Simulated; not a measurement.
This input is the reference run, BaTiO3 (space group P4mm, No. 99), at r2SCAN/PAW, spin-orbit coupling left out:

Input:
```yaml
crystal:
  lattice:
    - [3.9721884715, 0, 0]
    - [0, 3.9721884715, 0]
    - [0, 0, 4.1130248403]
  atoms:
    - { symbol: Ti, position: [0.5, 0.5, 0.4523462952] }
    - { symbol: Ba, position: [0, 0, 0.934237448] }
    - { symbol: O, position: [0.5, 0.5, 0.895156426] }
    - { symbol: O, position: [0.5, 0, 0.4121299155] }
    - { symbol: O, position: [0, 0.5, 0.4121299155] }
basis: { ecutwfc: 500, ecutrho_ratio: 4, xc_grid: 4, fft_grid_basis: typed }
kpoints: { mp_grid: { grid: [12, 12, 11] } }
hamiltonian:
  xc: r2scan
  dispersion: none
  pseudopotentials: { kind: paw }
scf: { occupations: { method: fermi_dirac, width: 0.0259 }, convergence: { dr2_threshold: 0.0000000005 } }
output: { forces: true, stress: true }
checkpoint: { write: state.ck, write_every: 1000 }
```

Task: Write the input for this change: hole doping at 2.0×10^21 cm⁻³ (0.130 per cell), with a uniform compensating background and a 300 K Fermi–Dirac width, the atoms relaxed at fixed cell.

Result: 
Input:
```yaml
crystal:
  lattice:
    - [3.9721884715, 0, 0]
    - [0, 3.9721884715, 0]
    - [0, 0, 4.1130248403]
  atoms:
    - { symbol: Ti, position: [0.5, 0.5, 0.4523462952] }
    - { symbol: Ba, position: [0, 0, 0.934237448] }
    - { symbol: O, position: [0.5, 0.5, 0.895156426] }
    - { symbol: O, position: [0.5, 0, 0.4121299155] }
    - { symbol: O, position: [0, 0.5, 0.4121299155] }
basis: { ecutwfc: 500, ecutrho_ratio: 4, xc_grid: 4, fft_grid_basis: typed }
kpoints: { mp_grid: { grid: [12, 12, 11] } }
hamiltonian:
  xc: r2scan
  dispersion: none
  pseudopotentials: { kind: paw }
total_charge: 0.129793
scf: { occupations: { method: fermi_dirac, width: 0.0259 }, convergence: { dr2_threshold: 0.0000000005 } }
relax: { f_tol: 0.005, max_steps: 30 }
output: { forces: true, stress: true }
checkpoint: { write: state.ck, write_every: 1000 }
```
This is the input that was run; other choices of cell and start are equally valid.

Charged cell with a jellium background: band edges are those of the host's band count, and energies are not comparable with the neutral cell. Relaxations keep the symmetry of their start, so a distortion to a lower symmetry or another phase is not found. Run without spin polarisation: BaTiO3.
